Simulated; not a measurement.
Density of states of CsI (Pm-3m, 2 atoms in the cell).

```
CELL_PARAMETERS angstrom
      4.73612     0.00000     0.00000
      0.00000     4.73612     0.00000
      0.00000     0.00000     4.73612
ATOMIC_POSITIONS crystal
  Cs 0.00000 0.00000 0.00000
  I  0.50000 0.50000 0.50000
```

Computed with PBE, PAW files (plane waves).

SCF settings: basis.ecutwfc = 30.9 Ry; kpoints.mp_grid.grid = 7 7 7; kpoints.mp_grid.shift = 0.5 0.5 0.5; hamiltonian.xc = pbe; hamiltonian.pseudopotentials = {kind: paw} (the program's default PAW files); scf.occupations.method = fixed. Keys of the DOS step: output.dos.nscf_kmesh.grid = 11 11 11.

The starting cell comes from a database of computed structures (which also holds hypothetical and non-ambient phases and stackings), without a prior relaxation at this level. Its lattice was rescaled by a random factor within 2.5 % of one. Spin-orbit coupling is off.

Total DOS (both spins), as means of the tabulated values in each energy bin; the zero is the program's Fermi level or highest filled level, and the curve is cut to this window:

```
E (eV)  states/eV/cell
------  --------------
-7.80             0.00
-7.40             14.2
-7.00             0.83
-6.60             0.00
-6.20             0.00
-5.80             0.00
-5.40             0.00
-5.00             0.00
-4.60             0.00
-4.20             0.00
-3.80             0.00
-3.40             0.00
-3.00             0.00
-2.60             0.00
-2.20             0.00
-1.80             0.00
-1.40             0.09
-1.00             4.63
-0.60             4.62
-0.20             5.66
0.20              0.00
0.60              0.00
1.00              0.00
1.40              0.00
1.80              0.00
2.20              0.00
2.60              0.00
3.00              0.00
3.40              0.00
3.80              0.05
4.20              0.19
4.60              1.26
```

The gap on the SCF mesh is 3.94 eV. This shifted mesh leaves out Γ, where the conduction band has its minimum, so the PBE gap of this cell is smaller than that.

Keys are those of the program.
